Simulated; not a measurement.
**A computed series for TiB2: response to strain**

The parent structure is TiB2 (space group P6/mmm, No. 191; a = 3.0324 Å, c = 3.2238 Å; relaxed with 0.1 eV smearing). Axes: x lies along a and z along c of the hexagonal cell.

Strains are applied to the cell and any free atomic positions relax.

Method: PBE (PAW; 420 eV plane waves; without spin-orbit coupling).

Notes on the quantities. pressure: mean of the normal stresses, compression positive; energy relative to the base: free energy F.

```
change                          volume per atom  pressure  energy relative to the base
------------------------------  ---------------  --------  ---------------------------
base                                    8.56 Å³   0.0 GPa                   0 meV/atom
uniaxial strain ε_xx = −3.00 %          8.30 Å³       [?]                 +17 meV/atom
uniaxial strain ε_xx = −2.50 %          8.34 Å³   7.4 GPa                 +11 meV/atom
uniaxial strain ε_xx = −2.00 %          8.39 Å³   5.8 GPa                +7.2 meV/atom
uniaxial strain ε_xx = −1.00 %          8.47 Å³   2.8 GPa                +1.8 meV/atom
uniaxial strain ε_xx = −0.50 %          8.51 Å³   1.4 GPa                +0.4 meV/atom
uniaxial strain ε_xx = +0.50 %          8.60 Å³  -1.3 GPa                +0.4 meV/atom
uniaxial strain ε_xx = +1.00 %          8.64 Å³  -2.6 GPa                          [?]
uniaxial strain ε_xx = +1.50 %          8.69 Å³  -3.9 GPa                +3.8 meV/atom
uniaxial strain ε_xx = +2.00 %          8.73 Å³  -5.1 GPa                          [?]
```

Some entries are withheld; estimate them.


- uniaxial strain ε_xx = −3.00 %, pressure: 9.0 GPa
- uniaxial strain ε_xx = +1.00 %, energy relative to the base: +1.7 meV/atom
- uniaxial strain ε_xx = +2.00 %, energy relative to the base: +6.7 meV/atom

Whether these cells are dynamically stable was not tested. The final runs are not spin-polarised.
